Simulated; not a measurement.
SrO: Sr interstitial (started 1.84 Å from the nearest host atom), symmetric start

Base system: a 16-atom supercell of SrO in the rock salt structure (space group Fm-3m, No. 225; a = 5.195 Å) at its relaxed geometry.

It is then changed as follows: a neutral Sr interstitial (started 1.84 Å from the nearest host atom), symmetric start, atoms relaxed at fixed cell.

All numbers come from PBE/PAW, scalar-relativistic without spin-orbit coupling. k-mesh 4×4×4 (Γ-centred); smearing 0.01 eV (Fermi–Dirac).

| quantity | base | changed | shift |
|---|---|---|---|
| largest displacement of a host atom from its site in the perfect cell | – | 0.59 Å | – |
| final site of the added atom | – | 6 O at 2.19–3.03 Å | – |

Final structure:

```yaml
crystal:
  lattice:
    - [0.00000, 5.19500, 5.19500]
    - [5.19500, 0.00000, 5.19500]
    - [5.19500, 5.19500, 0.00000]
  atoms:
    - { symbol: O, position: [0.00000, 0.00000, 0.95167] }
    - { symbol: O, position: [0.00000, 0.00000, 0.54833] }
    - { symbol: O, position: [0.99978, 0.47577, 0.01223] }
    - { symbol: O, position: [0.00022, 0.52423, 0.48777] }
    - { symbol: O, position: [0.47577, 0.99978, 0.01223] }
    - { symbol: O, position: [0.52423, 0.00022, 0.48777] }
    - { symbol: O, position: [0.50000, 0.50000, 0.97892] }
    - { symbol: O, position: [0.50000, 0.50000, 0.52108] }
    - { symbol: Sr, position: [0.25158, 0.25158, 0.25833] }
    - { symbol: Sr, position: [0.25158, 0.25158, 0.73850] }
    - { symbol: Sr, position: [0.32988, 0.67012, 0.25000] }
    - { symbol: Sr, position: [0.25516, 0.74484, 0.75000] }
    - { symbol: Sr, position: [0.67012, 0.32988, 0.25000] }
    - { symbol: Sr, position: [0.74484, 0.25516, 0.75000] }
    - { symbol: Sr, position: [0.74842, 0.74842, 0.24167] }
    - { symbol: Sr, position: [0.74842, 0.74842, 0.76150] }
    - { symbol: Sr, position: [0.00000, 0.00000, 0.25000] }
```

SrO itself is non-magnetic; other spin states of the defect were not ruled out. The cell is small, so the values are those of an ordered compound at a high defect concentration; dilute-limit values will differ. The defect started on the symmetric site and kept its symmetry, so it may sit on a saddle. Seeded moments were not kept for Sr interstitial (started 1.84 Å from the nearest host atom). The defect cell is spin-polarised and ends with 0.0 μB.
